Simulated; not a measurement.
The reference is Bi (space group R-3m, No. 166; relaxed with 0.1 eV smearing).

```
CELL_PARAMETERS angstrom
      2.26657     1.30860     3.88439
     -2.26657     1.30860     3.88439
      0.00000    -2.61721     3.88439
ATOMIC_POSITIONS crystal
  Bi 0.23738 0.23738 0.23738
  Bi 0.76262 0.76262 0.76262
```

Cartesian axes are those of the cell as printed.

The values are results of PBE-D3(BJ)/PAW, no spin-orbit coupling, earlier PAW set, not measurements.

One thing is altered: the cell is compressed by 1.05 % along y with no lateral relaxation; the atoms relax in the strained cell.

Problem. Predict the stress tensor and what it implies for the stiffness.

Solution. Stress of the strained cell less that of the base (GPa, compression positive):
```
    0.3     0.0     0.0
    0.0     0.8     0.1
    0.0     0.1     0.3
```

Then −Δσ_ii/ε with ε = -0.0105 gives relaxed-ion elastic constants: C22 ≈ 75 GPa, C12 ≈ 28 GPa and C23 ≈ 29 GPa.

Stability against distortions was not tested.
